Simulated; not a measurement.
Consider the formation energy of V_Au in Au (fcc, Fm-3m). Reaction: 31 Au (fcc) → cell A.

A: a supercell of 32 sites of Au (fcc, Fm-3m) with one empty Au site amid 12 Au; spin state with PBE: run without spin.

Method: PAW, neutral cells at 0 K with nuclei at rest, on structures from PBE. The program runs with its default PAW set. Other levels take these structures. The lattices are those relaxed with PBE, so at other levels the gold is strained. LDA and PBEsol prefer a shorter lattice, so here they see stretched gold, which raises their vacancy energies markedly; RPBE prefers a longer one, which lowers its value. The rows are thus not what these levels give at their own lattices. Larger cells are relaxed from a start prepared with the learned potential CHGNet, on a coarser mesh till forces fall under 0.03 eV/Å, which some starts already meet. A dispersion term (D3(BJ), or D4 for r2SCAN) was computed beside these levels and is taken off wherever the name lacks it. Spin-orbit coupling is left out. Mesh and cell size may move defect energies by 0.1 eV or more. Cell A has symmetry Pm-3m within 0.02 Å and got no random move, so less symmetric positions, which may lie lower, weren't tried.

Measured vacancy formation enthalpy: 0.89 eV (as tabulated in arXiv:mtrl-th/9602003). It comes from high temperatures and an isolated vacancy, so it sets the scale and ranks no level.

What do the levels (PBE, LDA, PBEsol, RPBE, r2SCAN) give beside the measured value?


```
Level   computed (eV)  computed less measured
------  -------------  ----------------------
PBE              0.46                   -0.43
LDA              1.22                    0.33
PBEsol           1.01                    0.12
RPBE             0.19                   -0.70
r2SCAN           0.67                   -0.22
```

The levels shown span 1.03 eV, from RPBE (0.19) to LDA (1.22). The strain of the shared PBE lattice widens this span, so that LDA and PBEsol lie above the measured value here doesn't show that they overestimate it at their own lattices.
